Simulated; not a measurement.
The starting structures come from a database of crystals and need not be the phases stable at ambient conditions.

 Where the default PAW files enter, the runs use the earlier of the program's two default sets.

Evanescent states of Hg$_{3}$S$_{2}$SiF$_{6}$ (P-3m1, not sure to be the ambient phase, 12 atoms a cell, 18.1 Å³ an atom, -2 GPa at this level) along the normal of (100)

The numbers are results of r2SCAN (plane waves, PAW), not measurements.

No gap correction and no spin-orbit coupling.

Energies count from the valence-band top; κ is the least over a 8×4 mesh across the current.

| E (eV) | κ (1/Å) | where |
|---|---|---|
| 0.09 | 0.172 | off Γ |
| 0.26 | 0.244 | off Γ |
| 0.42 | 0.289 | off Γ |
| 0.59 | 0.320 | Γ |
| 0.77 | 0.336 | Γ |
| 0.94 | 0.349 | Γ |
| 1.10 | 0.360 | Γ |
| 1.27 | 0.369 | Γ |
| 1.45 | 0.377 | Γ |
| 1.61 | 0.382 | Γ |
| 1.78 | 0.387 | Γ |
| 1.96 | 0.390 | Γ |
| 2.12 | 0.392 | Γ |
| 2.29 | 0.372 | Γ |
| 2.46 | 0.347 | Γ |
| 2.63 | 0.320 | Γ |
| 2.81 | 0.290 | Γ |
| 2.98 | 0.252 | Γ |
| 3.15 | 0.204 | Γ |
| 3.31 | 0.129 | Γ |

Problem. How thick must the barrier be to attenuate the transmission by 10^8 when the electrodes' Fermi level lies at 2.29 eV, and what attenuation does that film give at 1.10 eV?

Solution. d = 8 ln 10 / (2 × 0.372) = 24.8 Å. At 1.10 eV it gives 8 × 0.360/0.372 = 7.7 decades.
